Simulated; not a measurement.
**CaO under load (space group R-3m): band-edge transport data**

Consider the following.

```
CELL_PARAMETERS angstrom
      0.02189     2.38469     2.38469
      2.38469     0.02189     2.38469
      2.38469     2.38469     0.02189
ATOMIC_POSITIONS crystal
  Ca 0.00000 0.00000 0.00000
  O  0.50000 0.50000 0.50000
```

Computed with PBE, rigid bands (plane waves, PAW, scalar-relativistic). Condition of this run: biaxial stress in (111) of 2.2 GPa (compression positive) (the target of the relaxation). How the cell was made: cell and atoms relaxed with PBEsol, then loaded as said.

The band gap is 3.63 eV, the electron conductivity mass (300 K, dilute) is 0.56 mₑ and the hole conductivity mass (300 K, dilute) is 1.41 mₑ. The effective density of states N_c (300 K) is 3.9e19 cm⁻³, the effective density of states N_v (300 K) is 1.1e20 cm⁻³ and the density-of-states mass, electrons is 1.34 mₑ. The density-of-states mass, holes is 2.6 mₑ and the Seebeck coefficient, n-type 1e19 cm⁻³, 300 K is -333 μV/K. The best n-type power factor at 300 K for τ = 10 fs (best axis; densities from 1e16 to 1e21 cm⁻³ tried, whether or not they can be reached) is 11.3 μW/(cm·K²) at 1e20 cm⁻³. The Seebeck coefficient, p-type 1e19 cm⁻³, 300 K comes out as 438 μV/K.

Rigid bands; masses and Seebeck coefficients take one relaxation time τ for all states and one kind of carrier; polarons and phonon drag are left out. Spin-orbit coupling is left out; where it splits the top of the valence band, N_v and the p-type Seebeck coefficient come out somewhat high without it. Geometry: cell and atoms relaxed with PBEsol.
